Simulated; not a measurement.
Start from HgTe in the zinc blende structure (space group F-43m, No. 216; a = 6.6507 Å). Axes: x, y, z lie along the cube axes.

Calculations: PBE, no spin-orbit coupling.

Before the change:

The pressure comes out as 0.0 GPa and the shortest interatomic distance comes out as 2.880 Å.

Now apply this change: the symmetric strain tensor [-0.0142 -0.0058 -0.0067; -0.0058 -0.0054 0.0052; -0.0067 0.0052 0.0019], atoms relaxed at fixed cell.

Problem. What does the calculation give for the pressure, valley order, shortest interatomic distance and largest internal atomic displacement after the change?

Solution. The pressure (mean of the normal stresses, compression positive) goes from zero to 0.6 GPa; the valley order (the lowest conduction-band minima on the path, energy above the VBM, named in the base's zone) comes out as Γ 0.03 eV; L along [111] 0.64 eV; L along [1-11] 0.65 eV; L along [11-1] 0.66 eV; the shortest interatomic distance falls by 0.020 Å, from 2.880 Å to 2.860 Å; the largest internal atomic displacement is 0.013 Å.

Spin-orbit coupling, missing from the scalar runs, can matter with Hg and Te. Whether these cells are dynamically stable was not tested. The final runs are not spin-polarised. Gaps under 0.05 eV, about the width of the smearing, are given as zero.
